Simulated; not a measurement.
Functionals compared on CH3 on the 1x1 (100) surface of fcc Cu, one in a 2x2 cell, started at the site 'bridge Cu-Cu (span 2.6 Å)', in the program (plane waves, PAW). The structure was relaxed with PBE; the other rows are single points on it, each with its references at the same level. Cutoff 420 eV (500 eV for r2SCAN).

Set-up: 20 atoms, 5.3 Å thick at the start under the adsorbate (thin: gaps and levels are the slab's own); mesh 6x6x1; 0.1 eV smearing; dipole correction on; 8 atoms held, the rest relaxed; start symmetry kept, larger cells not searched; spin-polarised, no spin-orbit, no U, no dispersion correction. The starting moment vanished. At the end it is bonded to 2 Cu. In PBE it is, or lies within 0.03 eV of, the lowest of the starts that converged. These notes are the PBE run's. r2SCAN: The program's check for a lower electronic state was not made. Adsorption energies are against CH4(g) − ½ H2(g). A negative adsorption energy means that the adsorbate is more stable on the surface than in its reference.

| functional | adsorption energy (eV) | work function of the top face (eV) | change of the work function (eV) | magnetic moment of the cell (μB) | rough cost of the single point |
|---|---|---|---|---|---|
| PBE | 1.01 | 3.98 | -0.56 | 0.00 | – |
| RPBE | 1.23 | 3.87 | -0.50 | 0.00 | around 10 core-minutes (rough) |
| r2SCAN | 0.83 | 4.00 | -0.54 | 0.00 | around 21 core-minutes (rough) |

The program is a first-principles code.
